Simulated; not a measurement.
Start from Ta in the bcc (W type) structure (space group Im-3m, No. 229; a = 3.3206 Å; relaxed with 0.1 eV smearing). Axes: x, y, z lie along the cube axes.

The values are results of PBE (PAW, no spin-orbit coupling), earlier PAW set, not measurements.

Base values:

- Shortest interatomic distance: 2.876 Å

One thing is altered: compressive biaxial strain of 1.24 % in the plane normal to [001], as in epitaxy on a mismatched substrate; the out-of-plane cell vector and the atoms relax.

Problem. How does this affect the in-plane stress?

Solution. The mean in-plane stress (compression positive) comes out as +3.0 GPa.

Problem. Predict the new shortest interatomic distance.

Solution. The shortest interatomic distance drops by 0.009 Å, from 2.876 Å to 2.867 Å.

Whether these cells are dynamically stable was not tested. All final runs are without spin polarisation.
